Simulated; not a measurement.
Take an 8-atom supercell of NiSi (space group Pnma, No. 62; non-magnetic) at its relaxed geometry as the base.

```yaml
crystal:
  lattice:
    - [5.10471, 0.00000, 0.00000]
    - [0.00000, 3.36011, 0.00000]
    - [0.00000, 0.00000, 5.50384]
  atoms:
    - { symbol: Ni, position: [0.50941, 0.25000, 0.68692] }
    - { symbol: Ni, position: [0.00941, 0.25000, 0.81308] }
    - { symbol: Ni, position: [0.49059, 0.75000, 0.31308] }
    - { symbol: Ni, position: [0.99059, 0.75000, 0.18692] }
    - { symbol: Si, position: [0.67878, 0.25000, 0.08722] }
    - { symbol: Si, position: [0.17878, 0.25000, 0.41278] }
    - { symbol: Si, position: [0.32122, 0.75000, 0.91278] }
    - { symbol: Si, position: [0.82122, 0.75000, 0.58722] }
```

All numbers come from PBEsol/PAW, no spin-orbit coupling, earlier PAW set.

One neutral defect a cell, atoms relaxed at fixed cell.

One change was made to it. Results:

| quantity | base | after |
|---|---|---|
| largest displacement of a host atom from its site in the perfect cell | – | 0.20 Å |
| pressure | 0.0 GPa | -7.7 GPa |

Task: Which change produced these results?
(A) Ni on a Si site (antisite), symmetric start
(B) C on a Si site
(C) Cu on a Si site

Result: B, C on a Si site. For comparison, the pressure in the other runs: Cu on a Si site gives -0.6 GPa; Ni on a Si site (antisite), symmetric start gives -3.2 GPa.

Other magnetic orders, which the real material may have, were not ruled out. In so small a cell the defect repeats every few ångströms: this is an ordered compound, not a dilute defect. Defects with a symmetric start kept the site's symmetry and may sit on a saddle; the others started slightly shaken. Seeded moments were not kept for C on a Si site, the base, Cu on a Si site and Ni on a Si site (antisite). Spin-polarised in the final run: C on a Si site, Cu on a Si site and Ni on a Si site (antisite); the other runs are not.
